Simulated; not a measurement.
This concerns the formation energy of Al4SiO8 (P1) from the elements. Reaction: Si (diamond) + 4 Al (fcc) + 4 O2 (gas) → Al4SiO8 (P1). Negative: the products are lower in energy. The value is per atom of the solid.

Al4SiO8 (P1), 52 atoms in the cell; this is a structure built by hand that this text hasn't matched to a measured one, k-point mesh 4×4×4 on the run's own vectors.
```xyz
52
Lattice="7.8786 -0.0628 0.1669 -0.0629 7.8838 -0.0511 0.1667 -0.0510 7.9906" Properties=species:S:1:pos:R:3 pbc="T T T"
Al     0.9265     1.0422     1.0517
Si     5.0578     0.9792     5.0382
Al     1.1285     4.8333     5.0465
Al     4.8688     4.9938     1.0395
Si     6.9906     2.8100     3.1832
Si     6.9508     6.7318     7.1426
Si     3.0336     2.8871     6.9981
Al     3.0563     6.7673     2.9597
Al     4.1642     3.9096     3.8319
Al     1.8725     5.9740     0.0726
Al     5.9454    -0.0548     2.1300
Al    -0.0111     1.8937     6.0698
Al     3.9969     0.1911     0.1955
Al     2.1132     1.8778     3.8908
Al     6.0181     3.8528     6.1234
Al    -0.2555     3.8768     0.1357
Al     2.0831    -0.0595     6.0248
Al    -0.0093    -0.4022     3.8295
Al     2.0132     3.9043     2.0377
Al     4.0930     5.9115     5.9761
O      1.9425     2.0369     2.0990
O      3.9941     7.8405     5.9513
O      8.0473     5.7734     4.2923
O      6.0334     3.9128     7.9731
O      0.0574     3.8146     1.9837
O      5.9614     5.7965     6.1785
O      3.7375     1.9373    -0.1510
O      1.9918     0.0166     4.1176
O      2.1590     5.9494     6.1071
O      3.8677     3.9462     2.0672
O      8.0992     1.9471     8.0453
O      5.9612     7.8756     4.1141
O      0.1269    -0.0281     6.0430
O      6.1167     1.8240     2.2973
O      3.8918     5.7319     4.1737
O      1.9089     3.9781    -0.0328
O      6.0154     1.9101     6.0138
O      7.7964     7.8048     2.1987
O      3.9445     6.0050     7.8699
O      2.1688     3.7641     3.9883
O      4.0329     3.9205     6.0628
O      2.0229     5.7740     1.8767
O      0.1586     1.9906     4.1104
O      5.8991    -0.0765     0.0744
O      5.7609     6.0442     2.0194
O      7.9094     3.7178     6.2424
O      3.9884     1.9460     4.2310
O      2.0982     7.8044     7.8913
O      4.0235     0.0317     1.9981
O      2.0161     1.9122     5.9654
O     -0.0109     5.8665    -0.2137
O      5.9870     3.7414     4.1793
```

Si (diamond, Fd-3m), 2 atoms in the cell, k-point mesh 10×10×10 on the run's own vectors. Conventional cell: a = b = c = 5.470 Å, α = β = γ = 90.00°.

Al (fcc, Fm-3m), 1 atom in the cell, k-point mesh 26×26×26 on the run's own vectors. Conventional cell: a = 4.0416 Å, b = 4.0416 Å, c = 4.0416 Å, α = 90.00°, β = 90.00°, γ = 90.00°.

An isolated O2 molecule (triplet) in a box of 11 × 11 × 13 Å.

Plane-wave PAW calculations with the program, its default PAW set, cutoff 420 eV, 500 eV for r2SCAN. The structures are at rest with PBE; other levels are single points on them. HSE06 runs on coarser k-point meshes, mended by the PBE difference between the two meshes. Some cells are metallic or hold partly filled levels, where a hybrid on a coarse mesh is less sure. Neutral cells; Fermi-Dirac smearing of at most 0.10 eV in the solids, energies taken to zero width. The lattices are those relaxed with PBE, so at other levels the solids can be strained, which adds to the spread. Larger cells are relaxed from a start prepared with the learned potential CHGNet, on a coarser mesh till forces fall under 0.03 eV/Å, which some starts already meet. A dispersion term (D3(BJ), or D4 for r2SCAN) was computed beside these levels and is taken off wherever the name lacks it. Nuclei at rest; no vibrational terms. No structure search was made; lower ones may exist.

Problem. Estimate the value that r2SCAN returns for this input.

Solution. -3.10 eV/atom, for Si (diamond) + 4 Al (fcc) + 4 O2 (gas) → Al4SiO8 (P1).

Problem. What do the other levels give, and how wide is the spread?

Solution. 
```
Level  value (eV/atom)  less r2SCAN
-----  ---------------  -----------
HSE06            -2.95         0.15
```

The levels shown span 0.15 eV/atom, from r2SCAN (-3.10) to HSE06 (-2.95).
